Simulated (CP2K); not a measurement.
CP2K run on Cu3Sb (P1, 4 atoms in the cell): self-consistent single point.

Method: CP2K 2026.2 with PBEsol, GPW, DZVP-MOLOPT-SR-GTH basis, GTH-PBE potentials (GTH_POTENTIALS).

The change in words: atoms moved at random. Reference geometry:
```yaml
crystal:
  lattice:
    - [3.93904, 0.00000, 0.00000]
    - [0.00000, 3.93904, 0.00000]
    - [0.00000, 0.00000, 3.93904]
  atoms:
    - { symbol: Cu, position: [0.50000, 0.50000, 0.00000] }
    - { symbol: Cu, position: [0.00000, 0.50000, 0.50000] }
    - { symbol: Cu, position: [0.50000, 0.00000, 0.50000] }
    - { symbol: Sb, position: [0.00000, 0.00000, 0.00000] }
```

Reference input (self-consistent single point, DFT PBEsol, GPW, DZVP-MOLOPT-SR-GTH basis, GTH-PBE potentials (GTH_POTENTIALS)): CUTOFF = 600 Ry; REL_CUTOFF = 50 Ry; SMEAR/METHOD = GAUSSIAN; SIGMA = 0.05 eV; KPOINTS/SCHEME = MONKHORST-PACK 8 8 8; GAMMA_CENTERED = T; XC_FUNCTIONAL = PBE:PBESOL; Cu/BASIS_SET = DZVP-MOLOPT-SR-GTH-q11; Cu/POTENTIAL = GTH-PBE-q11; Sb/BASIS_SET = DZVP-MOLOPT-SR-GTH-q5; Sb/POTENTIAL = GTH-PBE-q5; METHOD = GPW. This run's input differs from it in these lines:

```diff
@@ -72,6 +72,6 @@
     &COORD
-      Cu       1.96952100     1.96952100     0.00000000
-      Cu       0.00000000     1.96952100     1.96952100
-      Cu       1.96952100     0.00000000     1.96952100
-      Sb       0.00000000     0.00000000     0.00000000
+      Cu       1.94184923     1.99263924     0.02635219
+      Cu       0.00124868     1.96007912     1.92474591
+      Cu       2.00785970    -0.02952312     2.01977530
+      Sb      -0.01191954     0.01584677    -0.03183140
     &END COORD
```

Log, with long lists cut:

```
 SCF WAVEFUNCTION OPTIMIZATION

  Step     Update method      Time    Convergence         Total energy    Change
     1 NoMix/Diag. 0.20E+00      -     0.38475215      -149.7188516130 -1.50E+02
     2 Broy./Diag. 0.20E+00      -     0.18008942      -153.9877481384 -4.27E+00
     3 Broy./Diag. 0.20E+00      -     0.03213740      -150.4047905271  3.58E+00
     4 Broy./Diag. 0.20E+00      -     0.04145834      -149.6383492113  7.66E-01
     5 Broy./Diag. 0.20E+00      -     0.01355518      -149.4168970370  2.21E-01
     6 Broy./Diag. 0.20E+00      -     0.00131747      -149.5557745805 -1.39E-01
   [... 5 lines left out ...]
    12 Broy./Diag. 0.20E+00      -     0.00000420      -149.5301856088  1.64E-04
    13 Broy./Diag. 0.20E+00      -     0.00000205      -149.5301809002  4.71E-06
    14 Broy./Diag. 0.20E+00      -     0.00000062      -149.5301793999  1.50E-06
    15 Broy./Diag. 0.20E+00      -     0.00000008      -149.5301793011  9.89E-08
  *** SCF run converged in    15 steps ***

  Overlap energy of the core charge distribution:               0.00000000584002
  Self energy of the core charge distribution:               -205.16148879186238
  Core Hamiltonian energy:                                     67.75681522747801
  Hartree energy:                                              12.19685868276245
  Exchange-correlation energy:                                -24.32234523689845
  Smearing free energy correction:                             -0.00001918839349
  Fermi energy:                                                 0.24620052693512

  Total energy:                                              -149.53017930107268
  Total energy (extrapolated to sigma->0):                   -149.53016970687594

   [... lines left out ...]

 STRESS| Analytical stress tensor [bar]
 STRESS|                        x                   y                   z
 STRESS|      x       -4.37776685323E+04  -7.59101802534E+01   1.46363299138E+03
 STRESS|      y       -7.59101802534E+01  -4.63002496081E+04  -6.89914891616E+01
 STRESS|      z        1.46363299138E+03  -6.89914891616E+01  -4.38083350179E+04
 STRESS| 1/3 Trace                                            -4.46287510528E+04
```

The run converged in 15 iterations. Against the reference run the free energy rises by 2.4 meV/atom, the pressure goes from -4.79 to -4.46 GPa and the largest force goes from 0.000 to 0.322 eV/Å. The forces on the displaced atoms do not sum to zero, a sign that the energy depends on where the atoms sit on the real-space grid. The small energy rise is therefore only rough: part of it can be grid error, which a higher CUTOFF would test.

The starting cell comes from a database of computed structures (which also holds hypothetical and non-ambient phases and stackings), without a prior relaxation at this level. Its lattice was rescaled by a random factor within 2.5 % of one. For this run, on top of that: atoms moved at random. Spin polarisation is off. Values carry the incompleteness of an atom-centred basis. The potentials were made for another functional than the one used. With a pressure of about -4 GPa the cell is away from its equilibrium volume at this level. The run gives no clean gap (levels at the Fermi energy touch, overlap or are partly filled at this smearing), which alone does not show that the compound is a metal.

Cost on one core of a shared machine: roughly 2 min.
